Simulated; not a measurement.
# (Ru,W): RuW

A 16-atom cell of (Ru,W) started in the hexagonal close-packed structure, site fractions Ru 0.500, W 0.500, short-range order 0.00 in the first shell of the mixed sites (0 is random, a negative value favours unlike neighbours), space group P1 at the end.

The mixing enthalpy is taken against end members started in the hexagonal close-packed type and relaxed in a 16-atom cell on the same mesh. Ru kept that structure; W, whose stable form is body-centred cubic, distorted to an orthorhombic one (Cmcm), so the enthalpy isn't against ideal hexagonal close-packed W.

All values below come from r2SCAN (plane waves to 500 eV, PAW). No spin–orbit coupling; the runs are not spin-polarised; with elements this heavy it can move edges by tenths of an eV. Its k-point mesh 6×6×6, Fermi–Dirac width 0.05 eV.

- volume per atom: 14.76 Å³
- Ru–W pairs: from 2.582 to 3.754 Å (49), the longest being a second neighbour and not a bond
- W–W pairs: from 2.713 to 3.860 Å (32), the longest being second neighbours and not bonds
- Ru–Ru bonds: 2.733 Å on average, from 2.604 to 2.804 (24)
- mixing enthalpy per site of the mixed sublattice: -148 meV
- departure of the mean lattice parameter from Vegard's line: under 0.15 %, with the distorted W as end member

```
CELL_PARAMETERS angstrom
      0.00771    -4.73038    -4.50011
     -0.00971     4.75648    -4.51076
      5.52722    -0.02111     4.50548
ATOMIC_POSITIONS crystal
  Ru 0.67401 0.34519 0.25232
  Ru 0.29186 0.45983 0.00398
  W  0.79499 0.97286 0.00394
  Ru 0.42395 0.08674 0.75344
  W  0.53901 0.71435 0.49151
  Ru 0.03582 0.20807 0.49762
  W  0.14716 0.82159 0.25136
  W  0.90191 0.56969 0.73972
  W  0.45169 0.27826 0.50335
  Ru 0.08349 0.41354 0.24992
  W  0.60315 0.92152 0.25674
  W  0.21949 0.05359 0.99441
  W  0.32917 0.65709 0.74671
  Ru 0.84159 0.17213 0.75152
  Ru 0.96437 0.79288 0.49894
  Ru 0.69832 0.53268 0.00452
```
